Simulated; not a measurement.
Terminations of the (110) face of beta Ga2O3 against the chemical potential of O. Δμ(O) runs from -3.04 eV (Ga-rich) to 0 (O-rich), a span set by the bulk's formation energy; reservoirs: alpha gallium, ½ O2(g). Values are surface energies in J/m², rounded to within one unit in the last digit, without vibrational terms. Labels give the top and bottom planes; other terminations than these are not in the comparison.

These are PBE (plane waves to 420 eV, PAW) values and carry that method's errors.

```csv
Δμ(O) (eV),Ga + O / Ga + O (stoichiometric),Ga / Ga (excess 1.33 Ga),2 O / 2 O (excess 2 O)
-3.04,1.33,1.52,3.16
-2.43,1.33,1.78,2.89
-1.82,1.33,2.05,2.63
-1.21,1.33,2.31,2.36
-0.61,1.33,2.58,2.10
0.00,1.33,2.85,1.83
```
